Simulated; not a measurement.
Step 5 of the relaxation of Ge vacancy + Ge interstitial (started in a void 4.78 Å from the vacancy) in germanium, charge 0: positions (Å) and forces (eV/Å). The numbers are results of PBE, PAW (plane waves to 420 eV), not measurements. 2×2×2 shifted k-points, no spin polarisation. The relaxation began from host sites, with small random moves. Other starts of this defect can end lower.

```
64
Lattice="11.5200 0.0000 0.0000 0.0000 11.5200 0.0000 0.0000 0.0000 11.5200" Properties=species:S:1:pos:R:3:forces:R:3 pbc="T T T"
Ge     0.0790     2.8593     2.8162    0.0606    0.0589   -0.0702
Ge     1.2045     1.2365     1.2164   -0.0691   -0.1589    0.0528
Ge     1.4346     4.3315     4.3164   -0.0205   -0.0413    0.0616
Ge     2.7916     0.0429     2.8476   -0.0708    0.0920   -0.0899
Ge     2.7966     2.7920     0.0415    0.0235    0.1080   -0.0216
Ge     4.2703     1.4501     4.3124    0.0681   -0.0640    0.0201
Ge     4.2422     4.2985     1.4370    0.0621   -0.0107   -0.0059
Ge     0.0335    -0.0225     5.8061    0.0344    0.0389    0.0012
Ge    -0.0350     2.8044     8.7128   -0.1002    0.0461   -0.0293
Ge     1.4488     1.4523     7.2400    0.0265   -0.0537    0.0026
Ge     1.4431     4.2786    10.0710    0.0325    0.0073    0.0501
Ge     2.7978    -0.0378     8.7306    0.0039    0.0028   -0.1066
Ge     2.8673     2.8853     5.7754   -0.0700    0.0130   -0.0421
Ge     4.2766     1.4698    10.0518    0.0110   -0.0380    0.0640
Ge     4.3154     4.3207     7.2052    0.0371   -0.0287    0.0262
Ge     0.0343     5.7191     0.0273    0.0446   -0.0135   -0.0519
Ge    -0.0804     8.7332     2.7896   -0.0812    0.0156   -0.0687
Ge     1.4103     7.2467     1.4387    0.0310   -0.0576    0.0988
Ge     1.4012    10.0796     4.2754    0.0808   -0.0505    0.0787
Ge     2.8522     5.7767     2.8861   -0.0634    0.0135   -0.0855
Ge     2.7945     8.6777    -0.0413   -0.0794    0.0984   -0.1275
Ge     4.2878     7.1700     4.3538    0.1013   -0.0032   -0.0050
Ge     4.2158    10.0809     1.4413    0.1874   -0.0622    0.0885
Ge    -0.0186     5.7573     5.7667   -0.0540    0.0566   -0.0587
Ge     0.0775     8.7104     8.6647    0.0565    0.0499   -0.0708
Ge     1.4334     7.2085     7.1923   -0.0182   -0.0541    0.0396
Ge     1.1987    10.3111    10.2871   -0.0370   -0.0518    0.1690
Ge     2.8616     5.7459     8.6393   -0.0613    0.0478   -0.0072
Ge     2.8514     8.6379     5.7438   -0.0822    0.0797   -0.0041
Ge     4.2702     7.2101    10.0705    0.0519   -0.0499    0.0799
Ge     4.2399    10.0850     7.2237    0.0832    0.0209   -0.0055
Ge     5.7052     0.0084     0.0004    0.0381    0.0686   -0.0900
Ge     5.7110     2.9081     2.9023   -0.0647    0.0187    0.0120
Ge     7.1915     1.5258     1.4566   -0.0200   -0.0973    0.0601
Ge     7.1941     4.3283     4.3177    0.0487   -0.0384   -0.0198
Ge     8.7582     0.1255     2.9724    0.1259    0.2062    0.1954
Ge     8.7079     2.8291    -0.0174    0.0412    0.0026   -0.0946
Ge    10.2266     1.5551     4.4106   -0.1151   -0.1025   -0.0234
Ge    10.0806     4.3023     1.4484   -0.0125   -0.0135    0.0590
Ge     5.7006     0.0142     5.8066   -0.0490    0.0225   -0.0200
Ge     5.7640     2.8767     8.6493   -0.0464    0.0262   -0.0530
Ge     7.2018     1.4422     7.2183    0.0529   -0.1003    0.0441
Ge     7.2077     4.2988    10.0824    0.0200    0.0034    0.1095
Ge     8.7039     0.0151     8.6882    0.0384    0.1656    0.0243
Ge     8.6282     2.8805     5.7826   -0.0288    0.0507   -0.0498
Ge    10.2755     1.2236    10.2985   -0.0196   -0.0236   -0.0244
Ge    10.0620     4.3016     7.2215    0.1344   -0.0451    0.0494
Ge     5.6991     5.7136    -0.0102   -0.0255    0.0234   -0.0676
Ge     5.7176     8.6202     2.9035   -0.1412    0.0120   -0.0300
Ge     7.1731     7.1386     1.4115    0.0855   -0.0050   -0.0358
Ge     7.1745    10.1081     4.3830    0.0760    0.0631    0.0113
Ge     8.6514     5.7561     2.8843   -0.0674   -0.0189   -0.0331
Ge     8.7531     8.5520    -0.1266    0.1387   -0.2054   -0.2165
Ge    10.0739     7.2338     4.2855    0.1580   -0.0168    0.0239
Ge    10.4312    10.4769     1.0449    0.1277    0.0220   -0.0217
Ge     5.7660     5.7429     5.7804   -0.0675    0.0177   -0.0075
Ge     5.7069     8.6147     8.6103   -0.0285    0.0427    0.0056
Ge     7.1968     7.2046     7.1955    0.0440    0.0058    0.0250
Ge     7.1864    10.0716     9.9955   -0.0537   -0.1042    0.0931
Ge     8.6302     5.7411     8.6459   -0.0327    0.0327   -0.0647
Ge     8.6511     8.6362     5.7630   -0.0499    0.0278    0.0342
Ge    10.2278     7.1120     9.9690   -0.1155    0.0495    0.1077
Ge    10.0763    10.0744     7.2205    0.0141   -0.0769   -0.0142
Ge    -3.9208    -1.4451     1.4469   -0.3949   -0.0248    0.0289
```

The cell's energy here lies 0.055 eV above the relaxed end, reached after 6 steps.
